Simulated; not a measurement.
Structure of amorphous Si28C16N27 on bcc Mo (110) (periodic cell): The first 48 atoms are the crystal; the cell repeats, so the film has two interfaces. The lateral cell is the crystal's; the film's thickness and make-up were set by hand, and it can trade atoms with the crystal's faces. No test for moments was run.

The film was packed at random, melted and quenched on the CHGNet potential while the crystal's atoms were held, annealed with the faces free, and all was then relaxed with DFT. N atoms were pushed apart under 1.9 Å during the dynamics, to hinder bonds among them. The hot cell started wider than the set density and was brought back towards it in steps. It is the lowest in DFT energy of 8 quenches. It is a model cell: composition and starting density were chosen by hand. No dispersion term was used.

```
Mo48C16N27Si28
1.0
    9.48245     0.00000     0.00000
    0.00000     8.94014     0.00000
    0.00000     0.00000    19.95909
Mo Si C N
48 28 16 27
Direct
  0.16138   0.99263   0.02055
  0.00180   0.23694   0.02629
  0.16779   0.48108   0.01582
  0.00429   0.73993   0.00525
  0.49468   0.98379   0.01569
  0.33655   0.23788   0.00514
  0.49921   0.49642   0.02154
  0.33434   0.73968   0.01650
  0.83057   0.98338   0.01076
  0.67824   0.23221   0.00871
  0.83008   0.47818   0.02501
  0.67083   0.74299   0.00750
  0.99623   0.98431   0.12716
  0.16764   0.24102   0.12996
  0.99535   0.49257   0.12875
  0.16002   0.73730   0.12631
  0.33048   0.98769   0.12688
  0.49638   0.23686   0.12717
  0.32971   0.48889   0.12580
  0.49610   0.74342   0.13053
  0.65893   0.98939   0.12418
  0.82722   0.23397   0.12988
  0.66029   0.49017   0.12828
  0.82711   0.74077   0.12655
  0.16417   0.98607   0.24130
  0.99218   0.24039   0.23810
  0.15363   0.49289   0.24155
  0.99204   0.74039   0.23617
  0.48968   0.99524   0.24486
  0.32241   0.23995   0.23647
  0.48666   0.48386   0.23825
  0.32222   0.73244   0.24021
  0.82347   0.99096   0.23806
  0.65953   0.23826   0.24150
  0.82579   0.49113   0.23931
  0.65441   0.74653   0.23993
  0.98894   0.99067   0.34388
  0.15180   0.24841   0.34381
  0.06432   0.42916   0.45534
  0.14467   0.72639   0.35638
  0.26258   0.99960   0.40755
  0.48356   0.21576   0.35434
  0.31772   0.48044   0.35282
  0.43950   0.76644   0.35746
  0.68550   0.96760   0.35488
  0.85741   0.28828   0.35769
  0.64440   0.50955   0.34037
  0.86035   0.70911   0.35153
  0.90571   0.71879   0.81104
  0.84144   0.60301   0.67797
  0.53721   0.06533   0.83021
  0.03374   0.13838   0.45544
  0.65251   0.61487   0.58885
  0.85439   0.97178   0.72268
  0.65350   0.07066   0.68481
  0.17273   0.61743   0.72891
  0.13007   0.75633   0.47916
  0.51028   0.18565   0.55852
  0.12856   0.67118   0.88428
  0.46134   0.40646   0.88018
  0.69265   0.16240   0.44795
  0.75585   0.97621   0.88141
  0.41774   0.79947   0.65440
  0.59926   0.64261   0.77120
  0.08781   0.78748   0.64103
  0.96973   0.11519   0.91465
  0.29489   0.27359   0.45332
  0.97441   0.44800   0.91824
  0.81730   0.52117   0.44894
  0.36100   0.29634   0.74836
  0.26658   0.99880   0.90795
  0.47006   0.51344   0.69002
  0.52407   0.46393   0.46886
  0.98143   0.99416   0.57283
  0.49775   0.75316   0.90920
  0.75361   0.29102   0.60289
  0.63987   0.34409   0.41117
  0.18577   0.81785   0.94200
  0.12151   0.09001   0.85522
  0.16398   0.47183   0.90348
  0.28786   0.40033   0.92356
  0.91691   0.64539   0.89723
  0.25231   0.60068   0.44659
  0.86092   0.29106   0.93985
  0.97867   0.65653   0.43622
  0.81913   0.64893   0.95172
  0.34745   0.00091   0.49617
  0.56905   0.23024   0.64352
  0.16344   0.13420   0.79591
  0.56450   0.83918   0.72322
  0.99743   0.34203   0.54209
  0.69755   0.86304   0.67704
  0.54552   0.99620   0.74830
  0.74731   0.47414   0.63066
  0.47804   0.32112   0.68207
  0.08698   0.82971   0.55713
  0.66777   0.56314   0.50521
  0.51926   0.59644   0.85008
  0.74978   0.74836   0.63323
  0.46475   0.25576   0.82027
  0.94159   0.28211   0.59181
  0.68886   0.18447   0.53363
  0.42484   0.32748   0.51464
  0.85203   0.08659   0.41659
  0.22214   0.17085   0.74344
  0.78802   0.61436   0.76186
  0.53529   0.32821   0.95162
  0.65038   0.74205   0.35256
  0.40052   0.60314   0.44090
  0.98764   0.94689   0.66129
  0.45639   0.98962   0.34914
  0.30470   0.48431   0.73506
  0.47693   0.62766   0.61756
  0.02309   0.61859   0.67315
  0.85760   0.90692   0.80710
  0.08949   0.68699   0.79927
  0.41633   0.01711   0.54933
  0.24799   0.76501   0.68135
  0.42933   0.93680   0.87444
```

Calculation: PBE, scalar-relativistic without spin-orbit coupling (plane waves to 420 eV, PAW). Sampling: a 3×3×1 Γ-centred mesh; Fermi-Dirac width 0.1 eV; no spin polarisation, though the count of electrons is odd. On the 2D mesh stress components reach 2.1 GPa and force components 0.11 eV/Å. The crystal's atoms span z = 0.1 to 9.1 Å (c = 20.0 Å), counting two Mo atoms pulled out of the upper face into the film; the rest of that face lies near 7 Å.

Cooling (nominally 390 K/ps over its main leg) ran many orders faster than in experiment, which tends to leave more defects and strain. Values belong to this one cell and scatter from quench to quench.

log10 of the states by slice (weights in the atoms' Voronoi cells, binned by the atoms' height, so slices without atoms are blank; states per eV and 1 Å slice, plus 0.01; Gaussian width 0.15 eV), x = z in Å, y = E - EF in eV:

```
|@ @ @ #%##+*=++++*#+|
|@ @ @ #%#*+*+++++*#+|
|@ @ @ #%#*+***+=+**+|
|@ @ @ #%#*+*+++==**+|
|@ @ @ #%#*++===-=**+|
|@ @ @ #%#*++-+=-=**+|
|@ % % #%#*+==*+==+*+|
|% % % #%**+==*+==+*+|
|% % % #%**+=-+=-=+*+|
|@ % % #%#*+==++-=+*+|
|@ % % #%##+++**=+*#+|
|@ @ @ #%##*+*#*++*#+|
|@ @ @ #%##*+***++*#+|
|@ @ @ #%##**+**++*#+|
|@ @ @ #%##*****+*##+|
|@ @ @ #%##***#***##+|
|@ @ @ #%##**##***##+|
|@ @ @ #%##**##***##+|
|@ @ @ #%##**###**##+|
|@ @ @ #%###*#######+|
|@ @ @ #%###*##*#*##*|
|@ @ @ #%###*####*##*|
|@ @ @ #%###*###**##+|
|@ @ @ #%#*#*###**##*|
|@ @ @ ###*#*###**##*|
|% @ @ *##*#**##**##*|
|% @ % *###%####**#%*|
|% % # **#######**##*|
|# # # **#*#####**##*|
|# * * *#%####%##*##*|
|# * * ##%#######*##*|
|# * * #%%#######*##*|
```
Scale: ten equal steps from -2.000 (start of ' ') to 1.299 (end of '@'), in the order ' .:-=+*#%@'; x runs from 0.499 to 19.5, y from -6.00 (bottom) to 1.75 (top).

The crystal has no gap. Summed from the Fermi level, the states in the middle of the film pass 0.03 per atom as follows. Filled states set in 0.7 eV below the Fermi level and empty ones 0.2 eV above. These are onsets in a thin model, which defect states and tails from the crystal can set; they aren't measured barriers. The first filled states in the film are gap states: its filled states pass 0.2 per atom only at -1.6 eV. Semilocal gaps of insulators fall short by up to several eV, and these onsets with them.
